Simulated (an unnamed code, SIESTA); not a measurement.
An unnamed-code input for a self-consistent single point of BaNiF6 (R-3m, 8 atoms in the cell) (DFT, LDA (PW92)+U, plane waves, PAW files made with PBE):

Unnamed-code input:
```yaml
# BaNiF6
crystal:
  lattice:
    - [3.584043, 2.069248, 2.278398]
    - [-3.584043, 2.069248, 2.278398]
    - [0.000000, -4.138497, 2.278398]
  atoms:
    - { symbol: Ba, position: [0.500000, 0.500000, 0.500000] }
    - { symbol: Ni, position: [0.000000, 0.000000, 0.000000] }
    - { symbol: F, position: [0.734835, 0.734835, 0.073650] }
    - { symbol: F, position: [0.265165, 0.265165, 0.926350] }
    - { symbol: F, position: [0.073650, 0.734835, 0.734835] }
    - { symbol: F, position: [0.926350, 0.265165, 0.265165] }
    - { symbol: F, position: [0.734835, 0.073650, 0.734835] }
    - { symbol: F, position: [0.265165, 0.926350, 0.265165] }
basis:
  ecutwfc: 420.0
kpoints:
  mp_grid: { grid: [4, 4, 4] }
hamiltonian:
  xc: lda
  pseudopotentials: { paw: { folder: ./paw }, kind: paw }
  hubbard:
    sites:
      - { species: Ni, l: d, u_eff: 5.0 }
    projectors: ortho-atomic
scf:
  occupations: { method: fermi_dirac, width: 0.05 }
output:
  forces: true
  eigenvalues: true
  stress: true
```

Question: Translate this input to SIESTA.

Answer: One input that does it (others would too):

```
# files in the folder: Ba.psml Ni.psml F.psml (PseudoDojo LDA standard)
SystemName  BaNiF6
SystemLabel BaNiF6

NumberOfAtoms                8
NumberOfSpecies              3
%block ChemicalSpeciesLabel
  1 56 Ba
  2 28 Ni
  3 9 F
%endblock ChemicalSpeciesLabel
LatticeConstant              1.0 Ang
%block LatticeVectors
     3.584043000    2.069248000    2.278398000
    -3.584043000    2.069248000    2.278398000
     0.000000000   -4.138497000    2.278398000
%endblock LatticeVectors
AtomicCoordinatesFormat      Bohr
%block AtomicCoordinatesAndAtomicSpecies
     0.000000000   -0.000000945    6.458322334  1
     0.000000000    0.000000000    0.000000000  2
     0.000000000    5.170879145    6.644838683  3
     0.000000000   -5.170881035    6.271805985  3
    -4.478113233   -2.585441031    6.644838683  3
     4.478113233    2.585439141    6.271805985  3
     4.478113233   -2.585441031    6.644838683  3
    -4.478113233    2.585439141    6.271805985  3
%endblock AtomicCoordinatesAndAtomicSpecies

XC.functional                LDA
XC.authors                   PW92
PAO.BasisSize                DZP
PAO.EnergyShift              0.005 Ry
MeshCutoff                   400 Ry
%block kgrid.MonkhorstPack
    4   0   0  0.0
    0   4   0  0.0
    0   0   4  0.0
%endblock kgrid.MonkhorstPack
OccupationFunction           FD
ElectronicTemperature        0.05 eV
DFTU.ProjectorGenerationMethod 2
DFTU.CutoffNorm              0.9
DFTU.FirstIteration          true
%block DFTU.proj
  Ni 1
  n=3 2
  5.00 0.00
  0.00 0.00
%endblock DFTU.proj

MaxSCFIterations             150
SCF.Mixer.Method             Broyden
SCF.Mixer.Weight             0.1
SCF.Mixer.History            6
SCF.DM.Tolerance             1.0E-05
Diag.ParallelOverK           true
WriteForces                  true
```

Basis, cutoffs, solver keys, Hubbard projectors and any potentials are the target program's own. SIESTA's projectors here are truncated atomic orbitals, not the orthogonalised ones of `ortho-atomic`, so the same U doesn't give quite the same correction. This input uses DFT, LDA PW92+U, numerical atomic orbitals DZP, PseudoDojo LDA standard norm-conserving potentials (rewritten from UPF to PSML). LDA parametrisations can differ slightly between programs.

The starting cell comes from a database of computed structures (which also holds hypothetical and non-ambient phases and stackings), without a prior relaxation at this level. Its lattice was rescaled by a random factor within 2.5 % of one.
